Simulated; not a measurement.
Equilibrium lattice constant a of YB2 (model structure, started from the MoSi2 type, I4/mmm, No. 139, 3 atoms in the cell) at several levels of theory

No measured value is used here. From the same start, the PBEsol relaxation ended in a different structure of the same space group, with a much shorter a and longer c, while LDA and PBE ended in the same type of structure as each other. The PBEsol value therefore doesn't show the functional's effect on one structure.

```json
[
 {"level (code)": "LDA", "value (Å)": "(withheld)"},
 {"level (code)": "PBE", "value (Å)": "3.735"},
 {"level (code)": "PBEsol", "value (Å)": "2.815"}
]
```

**Question.** Complete the blanks.

**Answer.** 
- LDA, value (Å): 3.651

The program's density-functional and Hartree–Fock values are scalar-relativistic unless marked +SOC, with PAW data made under PBE.

A model structure was made by putting elements into a prototype or built by hand; it is no filed structure, need not be a known phase, and can be a saddle point held by its symmetry.
